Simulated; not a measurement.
KBr: energy against strain

KBr (rock salt, Fm-3m, 37.688 Å³/atom at rest, cube axes along x, y and z) under a strain ε along a cube axis (axis z), the other axes held. PBE in a plane-wave DFT program (PAW, default set), 420 eV, 9×9×9 Γ-centred mesh, Fermi-Dirac smearing 0.05 eV; ions are relaxed within the symmetry of each cell.

Here s stands for strain and y for E less E0.

```
strain (%)  E less E0 (meV/atom)
----------  --------------------
-3.00                          ?
-1.50                       0.86
-1.00                       0.37
-0.50                       0.09
0.00                        0.00
0.50                        0.09
1.00                        0.34
1.50                        0.74
```

Taking a parabola for y over the 7 complete rows: Least squares gives y = 0.000 - 0.0300·s + 0.3552·s². Residuals (row less fit): 0.016, -0.015, -0.014, 0.000, 0.016, 0.015, -0.014; standard error 0.018 (degrees of freedom: 4). Twice the quadratic coefficient over the volume, 2 × 0.3552 meV × 10⁴ × 0.1602 / 37.688 Å³, is the elastic constant C11 = 30 ± 0.7 GPa.

Estimate the missing y (s = -3.00); what did the run itself give?

y = 0.000 - 0.0300 × (-3.0) + 0.3552 × (-3.0)² = 3.287 meV/atom. The calculation gives 3.71 meV/atom, 0.423 meV/atom above the prediction (11.4 % of the range of y in the table). The row lies outside the fitted rows, so this is an extrapolation. From the scatter of the fitted rows alone, a prediction at this place has a standard error of 0.070 meV/atom, so the miss is 6.0 times that.

One order more, fitted to all 13 runs of the series, follows each within 0.01, so the miss is the next term of a smooth law. Rows are the converged runs of the series near zero and its far end; series whose fitted rows scatter by over a few per cent of the range, as at a crossing or softening among them, aren't shown in this form. Most that stay on the fit to the last digits aren't either.
